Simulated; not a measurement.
We look at the formation energy of Al(C12Cl)4 (P31m) from the elements. Reaction: Al (fcc) + 48 C (graphite) + 2 Cl2 (gas) → Al(C12Cl)4 (P31m). The sign is products less reactants. The value is per atom of the solid.

Al(C12Cl)4 (P31m), 53 atoms in the cell; this is a structure built by hand that this text hasn't matched to a measured one, k-point mesh 5×5×3 on the run's own vectors.
```yaml
crystal:
  lattice:
    - [8.53205, 0.00000, 0.00000]
    - [-4.26602, 7.38897, 0.00000]
    - [0.00000, 0.00000, 12.58676]
  atoms:
    - { symbol: C, position: [0.33337, 0.66658, 0.73085] }
    - { symbol: C, position: [0.50000, 0.83328, 0.73040] }
    - { symbol: C, position: [0.50000, 0.99996, 0.72981] }
    - { symbol: C, position: [0.66664, 0.16673, 0.72986] }
    - { symbol: C, position: [0.66658, 0.33337, 0.73085] }
    - { symbol: C, position: [0.83328, 0.50000, 0.73040] }
    - { symbol: C, position: [0.83322, 0.66663, 0.73085] }
    - { symbol: C, position: [0.99991, 0.83327, 0.72986] }
    - { symbol: C, position: [0.00004, 0.00004, 0.72981] }
    - { symbol: C, position: [0.16672, 0.16672, 0.73040] }
    - { symbol: C, position: [0.16678, 0.33342, 0.73085] }
    - { symbol: C, position: [0.33341, 0.50000, 0.73228] }
    - { symbol: C, position: [0.50000, 0.50000, 0.73344] }
    - { symbol: C, position: [0.66659, 0.66659, 0.73228] }
    - { symbol: C, position: [0.66663, 0.83322, 0.73085] }
    - { symbol: C, position: [0.83327, 0.99991, 0.72986] }
    - { symbol: C, position: [0.83333, 0.16667, 0.72954] }
    - { symbol: C, position: [0.00009, 0.33336, 0.72986] }
    - { symbol: C, position: [0.99996, 0.50000, 0.72981] }
    - { symbol: C, position: [0.16673, 0.66664, 0.72986] }
    - { symbol: C, position: [0.16667, 0.83333, 0.72954] }
    - { symbol: C, position: [0.33336, 0.00009, 0.72986] }
    - { symbol: C, position: [0.33342, 0.16678, 0.73085] }
    - { symbol: C, position: [0.50000, 0.33341, 0.73228] }
    - { symbol: C, position: [0.50000, 0.83331, 0.00276] }
    - { symbol: C, position: [0.66659, 0.99996, 0.00360] }
    - { symbol: C, position: [0.66664, 0.16669, 0.00379] }
    - { symbol: C, position: [0.83337, 0.33341, 0.00360] }
    - { symbol: C, position: [0.83331, 0.50000, 0.00276] }
    - { symbol: C, position: [0.99996, 0.66659, 0.00360] }
    - { symbol: C, position: [0.99995, 0.83331, 0.00379] }
    - { symbol: C, position: [0.16663, 0.00004, 0.00360] }
    - { symbol: C, position: [0.16669, 0.16669, 0.00276] }
    - { symbol: C, position: [0.33339, 0.33339, 0.00179] }
    - { symbol: C, position: [0.33341, 0.50000, 0.00194] }
    - { symbol: C, position: [0.50000, 0.66661, 0.00179] }
    - { symbol: C, position: [0.66659, 0.66659, 0.00194] }
    - { symbol: C, position: [0.83321, 0.83321, 0.00338] }
    - { symbol: C, position: [0.83331, 0.99995, 0.00379] }
    - { symbol: C, position: [0.00004, 0.16663, 0.00360] }
    - { symbol: C, position: [0.00005, 0.33336, 0.00379] }
    - { symbol: C, position: [0.16679, 0.50000, 0.00338] }
    - { symbol: C, position: [0.16669, 0.66664, 0.00379] }
    - { symbol: C, position: [0.33341, 0.83337, 0.00360] }
    - { symbol: C, position: [0.33336, 0.00005, 0.00379] }
    - { symbol: C, position: [0.50000, 0.16679, 0.00338] }
    - { symbol: C, position: [0.50000, 0.33341, 0.00194] }
    - { symbol: C, position: [0.66661, 0.50000, 0.00179] }
    - { symbol: Al, position: [0.50000, 0.50000, 0.31716] }
    - { symbol: Cl, position: [0.50000, 0.50000, 0.48881] }
    - { symbol: Cl, position: [0.73952, 0.50000, 0.26203] }
    - { symbol: Cl, position: [0.50000, 0.73952, 0.26203] }
    - { symbol: Cl, position: [0.26048, 0.26048, 0.26203] }
```

Al (fcc, Fm-3m), 1 atom in the cell, k-point mesh 26×26×26 on the run's own vectors. Conventional cell: a = 3.9834 Å, b = 3.9834 Å, c = 3.9834 Å, α = 90.00°, β = 90.00°, γ = 90.00°.

C (graphite, P6₃/mmc), 4 atoms in the cell, k-point mesh 18×18×6 on the run's own vectors. Conventional cell: a = b = 2.465 Å, c = 6.742 Å, α = β = 90.00°, γ = 120.00°.

An isolated Cl2 molecule (singlet) in a box of 11 × 11 × 14 Å.

All numbers come from an electronic-structure code, plane waves with PAW, the program's default PAW set, cutoff 420 eV, 500 eV for r2SCAN. The structures are at rest with PBE+D3(BJ); other levels are single points on them. Neutral cells; Fermi-Dirac smearing of at most 0.10 eV in the solids, energies taken to zero width. The lattices are those relaxed with PBE+D3(BJ), so at other levels the solids can be strained, which adds to the spread. Larger cells are relaxed from a start prepared with the learned potential CHGNet, on a coarser mesh till forces fall under 0.03 eV/Å, which some starts already meet. A dispersion term (D3(BJ), or D4 for r2SCAN) was computed beside these levels and is taken off wherever the name lacks it. The PAW files were made for PBE and serve at the other functionals too. Space groups of crystals are read within 0.01 Å. Static lattices, no vibrational contributions. Cells are local rest points, mostly with their start's symmetry.

Task: Predict the value from PBE.

Result: -0.14 eV/atom, for Al (fcc) + 48 C (graphite) + 2 Cl2 (gas) → Al(C12Cl)4 (P31m).

Task: List the value at the remaining levels and say how far they part.

Result: 
```json
[
 {"Functional": "PBE+D3(BJ)", "value (eV/atom)": "-0.12", "less PBE": "0.02"},
 {"Functional": "r2SCAN+D4", "value (eV/atom)": "-0.13", "less PBE": "0.01"}
]
```

The levels shown span 0.02 eV/atom, from PBE (-0.14) to PBE+D3(BJ) (-0.12).
